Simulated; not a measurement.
free sheet of monolayer 1H MoSe2: Mo20Se40, 3 atomic planes, area 191 Å², cell height 16.3 Å with vacuum; both faces free, started from the relaxed sheet, in-plane cell fixed at 1.000 times the relaxed lattice. These are PBE, large-core Se (plane waves, PAW) values and carry that method's errors. Mean temperature 303 K, 11.2 ps sampled after 4.8 ps of Langevin dynamics; k-points: Γ only; no spin polarisation or spin-orbit coupling.

A denser in-plane k-mesh moves the forces of one frame by 0.01 eV/Å rms. Bonds are counted up to Mo-Se 2.93 Å; heights count from the centre of mass.

Task: What happens at the sheet: give the outer plane spacing; normal motion of the outer planes over that of the middle; in-plane diffusion; coordination in the top plane; mean vibrational (phonon) frequency.

Result: 
```json
{
 "outer_plane_spacing": "1.67 Å against 1.67 Å at the start (+0 %)",
 "normal_motion_of_the_outer_planes_over_that_of_the_middle": "1.1",
 "in-plane diffusion": "none seen within 11.2 ps",
 "coordination_in_the_top_plane": "3-fold 100 %",
 "mean vibrational (phonon) frequency": "5.9 THz"
}
```
